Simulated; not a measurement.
## Worked sum: energy of the reaction between neutral defects in Al2O3 (corundum, R-3c)

Consider the energy of the reaction between neutral defects in Al2O3 (corundum, R-3c). Reaction: cell B + 1/2 O2 (gas) → cell A. Negative: the products are lower in energy.

A: a supercell of 80 sites of Al2O3 (corundum, R-3c) with N off the lattice sites (1 O at 1.33 Å); an odd number of electrons; spin state with PBE: parallel moments, net moment 1.0 μB a cell.

B: a supercell of 80 sites of Al2O3 (corundum, R-3c) with N on an O site (4 Al at 1.90–2.03 Å); an odd number of electrons; spin state with PBE: net moment 1.0 μB a cell.

The program with PAW potentials; structures come from PBE relaxations, nuclei static, no net charge. The program runs with its default PAW set. Larger cells are relaxed from a start prepared with the learned potential CHGNet, on a coarser mesh till forces fall under 0.03 eV/Å, which some starts already meet. A dispersion term (D3(BJ), or D4 for r2SCAN) was computed beside these levels and is taken off wherever the name lacks it. Space groups of crystals are read within 0.01 Å. Spin states are those reached from the starting moments, not proven ground states. Cell B has symmetry C2 within 0.02 Å and got no random move, so less symmetric positions, which may lie lower, weren't tried.

Total energies of the cells in eV, at zero smearing width. They compare only within one column; the weights balance every element.

```
cell          atoms  weight           PBE
------------  -----  ------  ------------
A: Al2O3:N_i     81      +1  -44933.92503
B: Al2O3:N_O     80      −1  -44370.39941
O2 (gas)          2    −1/2   -1129.93688
```

PBE: (-44933.92503) − (-44370.39941) − 1/2 × (-1129.93688) = 1.443 eV.

What follows from the PBE value: Per mole of the reaction as written, 1.443 eV × 96.485 = 139.2 kJ.
